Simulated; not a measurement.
# Defect calculation: Ru vacancy + Si on the Ru site in hcp Ru

The numbers are results of PBE, PAW (plane waves to 420 eV), not measurements. Details: 48-site cell; 4×4×4 shifted k-points; start: the Ru site; Ru 2.66 Å away; not converged in cell size; the relaxation kept the symmetry of the starting site; relaxed from one start, so a lower configuration may exist; flagged in the runs: a host that isn't quite at rest in this cell.

Neighbours after relaxation, in Å: of the emptied site: Si 2.62, Ru 2.62, Ru 2.63, Ru 2.63, Ru 2.63, Ru 2.65, Ru 2.67, Ru 2.67 (the shell may go on); of the Si atom: Ru 2.61, Ru 2.61, Ru 2.66, Ru 2.66, Ru 2.69, Ru 2.69, Ru 2.69, Ru 2.74 (the shell may go on).

Formation energies E_f are those of the neutral cell. Chemical conditions: impurity bounded by its compound with the host (Δμ(Ru) = 0.00 eV, Δμ(Si) = -1.27 eV, bounded by RuSi (P2_13); only phases computed here count, gases as isolated molecules at 0 K). Reference phases: Ru: hcp Ru, Si: silicon.

The name describes the start; the neighbours show where the atoms ended.

| charge | moment (μB) | largest move off a lattice site (Å) | E_f, impurity bounded by its compound with the host (eV) |
|---|---|---|---|
| 0 | not spin-polarised | 0.05 | 3.24 |

Flagged in the runs: a host that isn't quite at rest in this cell.

All states together cost around 80 core-minutes (rough).
